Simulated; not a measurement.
WSe2 (2H layers), cell W32Se64, started from the crystal [in the run: it stayed crystalline; mean temperature 701 K (target 700 K)]; MD at a mean temperature of 701 K and a mean pressure of 0.0 GPa, 2.5 ps sampled (in preparation the cell's angles were held), k-points: Γ only, no spin polarisation or spin-orbit coupling.

Prepared at the same level. On the run's last frame a denser k-mesh moved the forces by 0.029 eV/Å rms, the static pressure by -0.41 GPa and the free energy by -21 meV/atom, which is about how far such values are converged. Warnings of the run: datasets by core, stress scf threshold loose, symmetry auto disabled.

Q: What Se-W-Se angle; first peak of g(W-W) does PBE + D3(BJ), large-core Se give?

A: 
The Se-W-Se angle is mean 103°, spread 27°, most frequent near 82°. The angles of the trigonal prism form two separate groups, one near 82° and one much wider, so the mean falls in the empty gap between them and the spread is mostly their separation, not thermal motion. The first peak of g(W-W) comes out as 3.29 Å, height 10.1.
